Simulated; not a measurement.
The reference is GaN in the wurtzite structure (space group P6_3mc, No. 186; a = 3.183 Å, c = 5.184 Å).

The values are results of r2SCAN, PAW, 500 eV (no spin-orbit coupling), earlier PAW set, not measurements.

One change was made to it. Results:

The band gap changes from 2.35 eV to zero; the c/a ratio rises by 0.553 (1.628 → 2.181); the shortest interatomic distance remains 1.946 Å.

Problem. Name the change that was made.
A) N → P
B) N → C
C) Ga → Ge

Solution. C, Ga → Ge. For comparison, the c/a ratio in the other runs: N → C gives 1.738; N → P gives 1.649.

No phonon test of stability was made. As relaxed here, GeN and GaC are hypothetical phases, not in the database extracts checked. For GaP in this form, whether it has been made was not checked. The final runs are not spin-polarised. GeN changed shape or symmetry markedly on relaxing and may have left the parent's structure type. This is not the structure that GaP has at room temperature and ambient pressure.
